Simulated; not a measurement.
Impurities on the P site of zinc-blende BP. The bounds on chemical potentials count only the phases computed here; "not settled" covers levels within 0.1 eV of a band edge and carriers that are partly localised.

Method: PBE, PAW (plane waves to 420 eV). Set-up: 64-site cell; 2×2×2 shifted k-points; no spin–orbit coupling; not converged in cell size; flagged in the runs: for some of the defects a doubtful potential alignment, a strain field that reaches the edge of the cell.

| impurity | neighbours in the neutral state (Å) | moment (μB) | E_f of the neutral state (eV; limit and bounding phases) | levels above the VBM (eV) |
|---|---|---|---|---|
| Sb | B 2.17, B 2.17, B 2.17, B 2.17 | not spin-polarised | – | neutral state alone run |
| Bi | B 2.22, B 2.22, B 2.22, B 2.22 | not spin-polarised | – | neutral state alone run |
| Se | B 2.10, B 2.10, B 2.10, B 2.10 | fractional | – | shallow donor |
| O | B 1.66, B 1.66, B 1.66, B 2.68, P 2.89, P 2.89, P 2.89 | 1.0 | 4.39 (B-rich, B12P2 (R-3m), B2O3 (P3_121)) | (+1/0) 0.43 |
| H | B 1.19, P 2.55, P 2.55, P 2.55, B 2.59, B 2.59, B 2.59 | not spin-polarised | – | not settled |
| Ge | B 2.05, B 2.05, B 2.05, B 2.11 | fractional | – | shallow acceptor |
| S | B 2.01, B 2.01, B 2.01, B 2.01 | fractional | – | shallow donor |

Deep levels: O. Shallow donors: Se, S. Shallow acceptors: Ge. No level in the gap: none. Not decided here: Sb, Bi, H.
